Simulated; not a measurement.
## ZrS2, response to strain

The parent structure is ZrS2 in the CdI2 type structure (space group P-3m1, No. 164; a = 3.635 Å, c = 5.720 Å; layered, stacked along the Cartesian z axis). Axes: x lies along a and z along c of the hexagonal cell.

Strains are applied to the cell and any free atomic positions relax; under biaxial strain the out-of-plane vector relaxes too.

Method: PBE-D3(BJ), PAW, cutoff 420 eV, no spin-orbit coupling.

```tsv
biaxial strain, plane normal [001], relaxed out of plane (%)	band gap (eV)
0	0.66
0.5	0.69
1	?
1.5	0.74
2	0.77
2.5	0.80
3	0.82
```

Problem. Fit E_g = E₀ + Dε (ε in %) to the rows shown and predict the withheld row.

Solution. Least squares on the printed values gives E₀ = 0.66 eV, D = 53.9 meV per % of strain (largest residual 0.00 eV); this predicts 0.72 eV, and the run gives 0.72 eV, in agreement.

Stability against distortions was not tested.
